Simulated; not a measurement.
# A computed series for MgS: response to strain

The parent structure is MgS in the rock salt structure (space group Fm-3m, No. 225; a = 5.230 Å). Axes: x, y, z lie along the cube axes.

Strains are applied to the cell and any free atomic positions relax; under biaxial strain the out-of-plane vector relaxes too.

Calculations: PBE/PAW, scalar-relativistic without spin-orbit coupling.

Notes on the quantities. energy relative to the base: free energy F; pressure: mean of the normal stresses, compression positive.

| variant | band gap | smallest direct gap | electron mass | energy relative to the base | pressure |
|---|---|---|---|---|---|
| base | 2.76 eV | 3.60 eV | 0.52 mₑ along k, 0.29 mₑ across (at X) | 0 meV/atom | 0.00 GPa |
| biaxial strain −4.53 %, plane normal [001], relaxed out of plane | 2.63 eV | 3.93 eV | 0.50 mₑ along k, 0.31 mₑ across (at X) | +43 meV/atom | 6.34 GPa |
| biaxial strain +2.37 %, plane normal [110], relaxed out of plane | 2.52 eV | 3.18 eV | 0.51 mₑ along k, 0.30 mₑ across (at T) | +9.7 meV/atom | -2.37 GPa |
| isotropic strain −0.69 % | 2.80 eV | 3.77 eV | 0.53 mₑ along k, 0.29 mₑ across (at X) | +1.8 meV/atom | 1.60 GPa |
| uniaxial strain ε_yy = −4.26 % | 2.65 eV | 3.88 eV | 0.49 mₑ along k, 0.31 mₑ across (at X) | +17 meV/atom | 3.86 GPa |

A biaxial case was relaxed in a doubled cell and then solved in the primitive one. Masses are band curvatures over ±0.01 Å⁻¹ around the edge. Along k means along the line from Γ to the band edge. No phonon test of stability was made. The base started in P3_121 and relaxed to Fm-3m at this level.
